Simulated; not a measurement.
We consider antifluorite Na2S, described by r²SCAN-D4 (PAW).

Numerical settings: plane-wave cutoff 560 eV, 10×10×10 k mesh, Fermi–Dirac smearing 0.01 eV, scalar-relativistic PAW data made under PBE.

Cell (relaxed at this level):

```xyz
3
Lattice="0.0000 3.2469 3.2469 3.2469 0.0000 3.2469 3.2469 3.2469 0.0000" Properties=species:S:1:pos:R:3 pbc="T T T"
Na     1.6234     1.6234     1.6234
Na     4.8703     4.8703     4.8703
S      0.0000     0.0000     0.0000
```

Problem. Estimate the bulk modulus B0, band gap and pressure derivative B′ of the bulk modulus that the calculation returns.

Solution. 
- bulk modulus B0 = 31.3 GPa
- band gap = 3.12 eV (direct)
- pressure derivative B′ of the bulk modulus = 4.4

The computed numbers hold no vibrational or temperature effects.
